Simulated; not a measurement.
Step 6 of a relaxation of a melt-quenched model of amorphous Zr22O42 on rock-salt TiN (111). It is a model cell: composition and starting density were chosen by hand.

```
CELL_PARAMETERS angstrom
      9.00904     0.00000     0.00000
      0.00000    10.40274     0.00000
      0.00000     0.00000    19.38332
ATOMIC_POSITIONS crystal
  N  0.16952 0.07761 0.02585
  N  0.99842 0.31964 0.02630
  N  0.14514 0.55997 0.01540
  N  0.00212 0.82791 0.02350
  N  0.50140 0.08016 0.01606
  N  0.33133 0.33306 0.02216
  N  0.50570 0.58237 0.02307
  N  0.34269 0.83075 0.01730
  N  0.84167 0.08560 0.02026
  N  0.67183 0.32909 0.02346
  N  0.83282 0.58183 0.02236
  N  0.66752 0.82880 0.02443
  N  0.99764 0.99590 0.14419
  N  0.16819 0.24138 0.14334
  N  0.00294 0.49661 0.14140
  N  0.16091 0.74810 0.14506
  N  0.33632 0.99300 0.14060
  N  0.50000 0.24334 0.14127
  N  0.33293 0.48921 0.14443
  N  0.50769 0.75187 0.14552
  N  0.66943 0.00150 0.14144
  N  0.83329 0.24684 0.14353
  N  0.66621 0.49739 0.14106
  N  0.83425 0.74927 0.14383
  N  0.16627 0.41154 0.26389
  N  0.00266 0.16364 0.26577
  N  0.16738 0.91203 0.26461
  N  0.99798 0.66245 0.26628
  N  0.49487 0.41037 0.26146
  N  0.33277 0.16140 0.26537
  N  0.50028 0.91409 0.26315
  N  0.33390 0.66099 0.26225
  N  0.83986 0.41147 0.26139
  N  0.66588 0.16726 0.26442
  N  0.83407 0.91821 0.26608
  N  0.67073 0.67042 0.26171
  N  0.16672 0.07410 0.38500
  N  0.99909 0.33139 0.38173
  N  0.16662 0.57659 0.38397
  N  0.00358 0.83114 0.38390
  N  0.49791 0.08002 0.37936
  N  0.33580 0.33136 0.38417
  N  0.49695 0.59063 0.38236
  N  0.33634 0.82386 0.38252
  N  0.82957 0.08755 0.38358
  N  0.66866 0.31879 0.39141
  N  0.85125 0.58175 0.39635
  N  0.66511 0.82822 0.38242
  Ti 0.00981 0.15673 0.07417
  Ti 0.16932 0.41664 0.06986
  Ti 0.01015 0.65814 0.06431
  Ti 0.17896 0.90130 0.06227
  Ti 0.33360 0.16527 0.06397
  Ti 0.49782 0.42288 0.06411
  Ti 0.44788 0.70225 0.94721
  Ti 0.49757 0.90642 0.06620
  Ti 0.66848 0.16466 0.06463
  Ti 0.83318 0.41440 0.06773
  Ti 0.66575 0.66383 0.06928
  Ti 0.83905 0.91206 0.06449
  Ti 0.16681 0.07565 0.20538
  Ti 0.00207 0.33119 0.20104
  Ti 0.17250 0.57981 0.19864
  Ti 0.99930 0.83046 0.20257
  Ti 0.50201 0.08047 0.19931
  Ti 0.33419 0.32643 0.20228
  Ti 0.49836 0.57801 0.20109
  Ti 0.33595 0.82476 0.19709
  Ti 0.83156 0.08220 0.20273
  Ti 0.66659 0.33647 0.20500
  Ti 0.83009 0.58489 0.20711
  Ti 0.66859 0.83227 0.20287
  Ti 0.99321 0.99470 0.33873
  Ti 0.16450 0.24401 0.33951
  Ti 0.99773 0.49440 0.33246
  Ti 0.16366 0.74489 0.33701
  Ti 0.33769 0.99190 0.33561
  Ti 0.50171 0.24441 0.33480
  Ti 0.34335 0.49910 0.33588
  Ti 0.50800 0.74488 0.33069
  Ti 0.66692 0.99557 0.33950
  Ti 0.83406 0.24992 0.33160
  Ti 0.67708 0.47965 0.43301
  Ti 0.83135 0.74042 0.34479
  Zr 0.56855 0.25434 0.63598
  Zr 0.12062 0.72093 0.62320
  Zr 0.90952 0.22303 0.92660
  Zr 0.35594 0.98992 0.73960
  Zr 0.61995 0.77716 0.80338
  Zr 0.17392 0.00518 0.49651
  Zr 0.50955 0.61780 0.66858
  Zr 0.77251 0.10770 0.78820
  Zr 0.14555 0.46751 0.91165
  Zr 0.40729 0.69878 0.48049
  Zr 0.02494 0.53778 0.48946
  Zr 0.50199 0.05015 0.90105
  Zr 0.17017 0.34779 0.64111
  Zr 0.91844 0.04233 0.61747
  Zr 0.52297 0.90447 0.59815
  Zr 0.02649 0.89167 0.79559
  Zr 0.37408 0.32552 0.49926
  Zr 0.83751 0.60665 0.89018
  Zr 0.78748 0.21854 0.49456
  Zr 0.81831 0.41243 0.73019
  Zr 0.16104 0.22474 0.80057
  Zr 0.23010 0.63548 0.78264
  O  0.92573 0.26831 0.79114
  O  0.39229 0.36223 0.60204
  O  0.32051 0.60875 0.89798
  O  0.20164 0.43935 0.81108
  O  0.51287 0.49368 0.49361
  O  0.67023 0.24368 0.73231
  O  0.63897 0.76634 0.69766
  O  0.78401 0.21643 0.60106
  O  0.28784 0.27117 0.71949
  O  0.24144 0.83839 0.80731
  O  0.35636 0.84418 0.67139
  O  0.14687 0.04432 0.74676
  O  0.06088 0.18857 0.63661
  O  0.95988 0.05936 0.85738
  O  0.77466 0.55057 0.79512
  O  0.34545 0.11666 0.84082
  O  0.63848 0.45596 0.66447
  O  0.52606 0.70770 0.57006
  O  0.83026 0.80222 0.83674
  O  0.15269 0.39795 0.52674
  O  0.45471 0.63851 0.77204
  O  0.57817 0.98271 0.79073
  O  0.72482 0.96597 0.57698
  O  0.47687 0.07546 0.65571
  O  0.95795 0.63656 0.56990
  O  0.21678 0.65755 0.52101
  O  0.05464 0.73997 0.72210
  O  0.87389 0.98718 0.72056
  O  0.82551 0.41359 0.49873
  O  0.69336 0.15636 0.88722
  O  0.90879 0.42348 0.90821
  O  0.05355 0.63499 0.86306
  O  0.56616 0.22313 0.52220
  O  0.08545 0.90762 0.58494
  O  0.00293 0.45067 0.68066
  O  0.96602 0.09556 0.51070
  O  0.37732 0.89668 0.51582
  O  0.48954 0.86058 0.89287
  O  0.62013 0.65299 0.89682
  O  0.27915 0.15407 0.52025
  O  0.27169 0.58974 0.66940
  O  0.12770 0.26570 0.90401
```

Computed with PBE, scalar-relativistic without spin-orbit coupling (plane waves to 420 eV, PAW). Sampling: a 2×2×1 Γ-centred mesh; Fermi-Dirac width 0.1 eV; no spin polarisation.

Task: Predict the force on each atom.

Result: 
```tsv
atom	Fx	Fy	Fz
N1	-0.02	-0.01	-0.07
N2	-0.09	-0.06	-0.07
N3	-0.05	0.10	-0.15
N4	0.01	-0.01	-0.07
N5	0.00	0.01	-0.15
N6	-0.03	-0.01	-0.02
N7	0.05	0.07	-0.14
N8	-0.03	-0.02	-0.06
N9	0.00	0.05	-0.07
N10	0.04	-0.03	-0.05
N11	0.04	0.03	-0.10
N12	0.04	-0.02	-0.05
N13	0.00	-0.03	-0.13
N14	-0.01	0.02	-0.12
N15	0.01	-0.01	-0.06
N16	-0.03	0.01	-0.11
N17	-0.02	-0.03	-0.10
N18	0.02	0.01	-0.10
N19	0.01	0.01	-0.06
N20	0.05	-0.01	-0.07
N21	0.00	-0.03	-0.10
N22	0.02	0.00	-0.10
N23	0.02	0.01	0.02
N24	-0.01	0.01	-0.08
N25	0.05	0.00	-0.12
N26	0.02	-0.04	-0.08
N27	-0.01	0.01	-0.06
N28	0.00	0.02	-0.03
N29	-0.01	-0.03	-0.10
N30	-0.03	-0.07	-0.11
N31	0.00	0.04	-0.09
N32	0.00	0.01	0.02
N33	-0.03	0.01	-0.13
N34	-0.02	-0.06	-0.07
N35	0.00	0.02	-0.06
N36	0.00	0.02	-0.03
N37	0.04	-0.04	-0.07
N38	0.02	0.00	-0.13
N39	0.06	0.04	-0.13
N40	-0.02	0.02	-0.01
N41	0.03	0.00	-0.03
N42	-0.03	-0.02	-0.08
N43	-0.03	0.04	-0.14
N44	-0.01	0.03	0.03
N45	0.00	-0.07	-0.11
N46	0.03	-0.23	-0.30
N47	0.13	0.14	-0.27
N48	-0.06	0.01	-0.03
Ti49	0.02	0.00	0.11
Ti50	0.14	-0.11	0.19
Ti51	-0.04	-0.02	0.10
Ti52	0.02	0.03	0.04
Ti53	0.04	0.00	0.11
Ti54	-0.08	-0.01	0.07
Ti55	-0.10	-0.15	0.08
Ti56	0.00	0.01	0.08
Ti57	0.04	0.03	0.11
Ti58	-0.07	0.02	0.06
Ti59	-0.05	0.01	0.15
Ti60	-0.03	-0.02	0.02
Ti61	0.06	0.05	0.10
Ti62	-0.03	0.02	0.12
Ti63	-0.02	-0.05	0.04
Ti64	-0.02	0.02	0.08
Ti65	-0.02	0.02	0.19
Ti66	-0.08	-0.01	0.11
Ti67	0.06	-0.02	-0.03
Ti68	0.04	0.00	0.07
Ti69	-0.01	0.10	0.11
Ti70	0.04	0.00	0.04
Ti71	0.00	-0.04	0.00
Ti72	-0.01	-0.07	0.06
Ti73	0.06	0.06	0.17
Ti74	0.02	0.04	0.05
Ti75	-0.09	-0.03	0.14
Ti76	0.03	-0.06	0.07
Ti77	-0.05	0.02	0.10
Ti78	0.16	0.13	0.17
Ti79	-0.08	-0.02	0.10
Ti80	-0.02	-0.01	0.02
Ti81	-0.01	0.06	0.09
Ti82	-0.10	0.12	0.27
Ti83	0.00	0.05	0.43
Ti84	0.09	-0.20	0.13
Zr85	0.01	0.07	-0.49
Zr86	-0.19	0.00	-0.46
Zr87	-0.01	-0.08	0.02
Zr88	0.17	0.16	-0.10
Zr89	0.01	-0.12	0.32
Zr90	-0.07	0.42	-0.17
Zr91	-0.09	-0.26	-0.34
Zr92	-0.07	0.13	-0.05
Zr93	0.11	0.07	0.12
Zr94	-0.18	-0.26	-0.02
Zr95	-0.09	-0.11	0.07
Zr96	-0.02	0.08	0.18
Zr97	0.00	-0.13	-0.48
Zr98	0.21	0.18	-0.40
Zr99	0.43	0.15	-0.18
Zr100	-0.31	0.16	-0.07
Zr101	-0.01	0.06	-0.12
Zr102	0.03	-0.03	0.15
Zr103	0.00	0.06	-0.02
Zr104	0.12	-0.03	-0.22
Zr105	0.01	0.19	-0.19
Zr106	-0.17	-0.32	-0.04
O107	-0.03	-0.06	0.00
O108	0.03	0.00	0.20
O109	-0.02	0.05	-0.01
O110	0.00	0.07	-0.02
O111	-0.01	0.18	-0.02
O112	0.19	0.01	0.14
O113	-0.06	0.11	-0.10
O114	-0.08	-0.03	0.25
O115	0.11	-0.15	0.30
O116	0.13	0.10	0.05
O117	-0.13	0.07	-0.06
O118	-0.03	-0.07	0.05
O119	-0.08	-0.12	0.02
O120	0.07	-0.14	-0.12
O121	-0.07	-0.01	-0.08
O122	0.03	-0.09	0.02
O123	-0.04	0.17	0.16
O124	-0.02	-0.04	0.24
O125	0.04	0.11	-0.06
O126	0.08	0.02	0.15
O127	0.19	0.11	0.06
O128	0.03	-0.07	0.00
O129	-0.28	-0.17	0.21
O130	-0.12	-0.23	0.27
O131	0.16	0.11	0.11
O132	0.23	0.16	0.04
O133	0.01	0.11	0.26
O134	0.05	-0.15	0.28
O135	-0.12	-0.04	-0.11
O136	-0.10	-0.04	-0.05
O137	-0.02	0.04	-0.02
O138	-0.09	0.06	0.00
O139	0.03	0.07	0.13
O140	-0.08	-0.11	0.24
O141	-0.29	0.10	0.25
O142	-0.03	-0.05	0.01
O143	0.19	-0.12	0.14
O144	0.12	-0.04	-0.07
O145	0.13	0.18	-0.24
O146	-0.20	-0.31	0.03
O147	0.17	-0.08	0.18
O148	-0.02	0.00	0.04
```
(forces in eV/Å)
